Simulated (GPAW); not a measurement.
# One base run on MgMnCoO₄ (P2/m, 7 atoms in the cell) and variants with one or two settings moved

```cif
data_CoMgMnO4
_chemical_formula_sum 'Mg1 Mn1 Co1 O4'
_space_group_name_H-M_alt 'P 1'
_space_group_IT_number 1
_cell_length_a 5.12457
_cell_length_b 2.84988
_cell_length_c 5.60324
_cell_angle_alpha 90.000
_cell_angle_beta 96.877
_cell_angle_gamma 90.000
loop_
_space_group_symop_operation_xyz
  'x, y, z'
loop_
_atom_site_label
_atom_site_type_symbol
_atom_site_fract_x
_atom_site_fract_y
_atom_site_fract_z
_atom_site_occupancy
Mg1 Mg 0.50000 0.50000 0.00000 1
Mn1 Mn 0.50000 0.00000 0.50000 1
Co1 Co 0.00000 0.50000 0.00000 1
O1 O 0.79175 0.00000 0.11793 1
O2 O 0.20825 0.00000 0.88207 1
O3 O 0.33513 0.50000 0.30680 1
O4 O 0.66487 0.50000 0.69320 1
```
Moments meant for the start (each program seeds them in its own way; μB, in the order of the atoms Mg Mn Co O O O O): 0.0 4.0 3.0 0.0 0.0 0.0 0.0.

Base run A: GPAW with LDA (Perdew-Wang 92)+U, GPAW PAW datasets LDA (gpaw-data 1.0.1), self-consistent single point.

Its settings: spinpol = true; mode = pw; ecut = 900 eV; xc = LDA; setups = {Mn: :d,3.9, Co: :d,3.32}; kpts = 3 7 3; mesh shift (steps) = 0 0 0; occupations.name = fermi-dirac; occupations.width = 0.01 eV; nbands = -6; convergence.bands = -4; symmetry.symmorphic = false; symmetry.tolerance = 0.0005; maxiter = 120.

The starting cell comes from a database of computed structures (which also holds hypothetical and non-ambient phases and stackings), without a prior relaxation at this level. The magnetic order is the one reached from the typed start; others were not searched systematically. With U or open f shells several self-consistent states can exist.

ΔF is the free energy per atom less that of run A. 

Runs:
- B: nbands: -6 → -1; convergence.bands: -4 → default
- C: lattice scaled by 1.03; ecut: 900 eV → 540 eV
- D: ecut: 900 eV → 450 eV

```json
[
 {"run": "A", "ΔF (meV/atom)": "0.00", "largest force (eV/Å)": "0.512", "size of the net moment (μB/atom)": "0.86"},
 {"run": "B", "ΔF (meV/atom)": "43.1", "largest force (eV/Å)": "0.684", "size of the net moment (μB/atom)": "1.14"},
 {"run": "C", "ΔF (meV/atom)": "240.2", "largest force (eV/Å)": "1.080", "size of the net moment (μB/atom)": "0.86"},
 {"run": "D", "ΔF (meV/atom)": "608.9", "largest force (eV/Å)": "0.649", "size of the net moment (μB/atom)": "1.14"}
]
```

Run B against A: The free energy goes up by 43.1 meV/atom, the largest force goes from 0.512 to 0.684 eV/Å and the size of the net moment goes from 0.86 to 1.14 μB/atom. Run B converged on another, higher spin state (moment on Co 3.06 μB, against 1.93 μB in A), so these differences are between two states and not a band-count error within one state.

Run C against A: The free energy rises by 240 meV/atom, the largest force goes from 0.512 to 1.080 eV/Å, the gap on the mesh goes from 0.791 to 0.644 eV and the size of the net moment stays at 0.86 μB/atom. The lattice and the cutoff moved together, so the energy rise is not that of the expansion alone: it also holds the error of the lower cutoff.

Run D against A: The free energy rises by 609 meV/atom, the largest force goes from 0.512 to 0.649 eV/Å, the gap on the mesh goes from 0.791 to 0.208 eV and the size of the net moment goes from 0.86 to 1.14 μB/atom. Run D too ended in the state with the larger Co moment (3.05 μB), so its differences mix the change of spin state with the error of the lower cutoff.
